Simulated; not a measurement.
Functionals compared on H on the 1x1 (100) surface of monoclinic HfO2 (cut with top plane 2 O), one in a 1x1 cell, started at the site 'hollow O-O-O over O at depth 6.8 Å', in the program (plane waves, PAW). The structure was relaxed with PBE; the other rows are single points on it, each with its references at the same level. Cutoff 420 eV (500 eV for r2SCAN). The points keep PBE's geometry, so the relaxation of a polaron and the settling of charge on one site are left out.

Host crystal: monoclinic HfO2, with a band gap (PBE, scalar-relativistic without spin-orbit coupling).

Set-up: 25 atoms, 9.3 Å thick at the start under the adsorbate (thin: gaps and levels are the slab's own); mesh 4x4x1; 0.01 eV smearing; dipole correction on; 12 atoms held, the rest relaxed; no symmetry held; spin-polarised, no spin-orbit, no U, no dispersion correction. The starting moment vanished. With an odd number of electrons and no moment, the slab with H is metallic, with a partly filled band; its highest filled level is read on the k-mesh. At the end it is bonded to O. In PBE it is, or lies within 0.03 eV of, the lowest of the starts that converged. These notes are the PBE run's. RPBE: The program's check for a lower electronic state was not made. r2SCAN: The program's check for a lower electronic state was not made. Adsorption energies are against ½ H2(g). A negative adsorption energy means that the adsorbate is more stable on the surface than in its reference.

```csv
functional,adsorption energy (eV),highest filled level below the top vacuum level (eV),magnetic moment of the cell (μB),rough cost of the single point
PBE,1.02,2.45,0.00,–
RPBE,1.23,2.28,0.00,very roughly 8 core-minutes
r2SCAN,[?],[?],0.00,around 16 core-minutes (rough)
```

Problem. Fill in the missing entries.

Solution. 
- r2SCAN, adsorption energy (eV): 1.17
- r2SCAN, highest filled level below the top vacuum level (eV): 2.35

The program is a quantum-chemistry and plane-wave code.
